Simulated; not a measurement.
Base system: an 8-atom supercell of AlAs in the zinc blende structure (space group F-43m, No. 216; a = 5.6780 Å) at its relaxed geometry.

Level of theory: r2SCAN, no spin-orbit coupling.

One neutral defect a cell, atoms relaxed at fixed cell.

One change was made to it. Results:

```csv
quantity,base,after
largest displacement of a host atom from its site in the perfect cell,–,0.09 Å
pressure,0.0 GPa,5.7 GPa
```

Task: What was done to the base?
(A) H interstitial (started 2.32 Å from the nearest host atom)
(B) As interstitial (started 2.32 Å from the nearest host atom), symmetric start
(C) Sn on a As site
(D) As interstitial (started 2.46 Å from the nearest host atom), symmetric start

Result: C, Sn on a As site. For comparison, the pressure in the other runs: H interstitial (started 2.32 Å from the nearest host atom) gives 0.6 GPa; As interstitial (started 2.46 Å from the nearest host atom), symmetric start gives 10.2 GPa; As interstitial (started 2.32 Å from the nearest host atom), symmetric start gives 10.1 GPa.

Other magnetic orders, which the real material may have, were not ruled out. In so small a cell the defect repeats every few ångströms: this is an ordered compound, not a dilute defect. A case with no gap was solved on a k-mesh chosen for an insulator, which is coarse for it. Defects with a symmetric start kept the site's symmetry and may sit on a saddle; the others started slightly shaken. Starting moments died away, wholly or in part, for Sn on a As site and As interstitial (started 2.32 Å from the nearest host atom); another magnetic solution may exist.
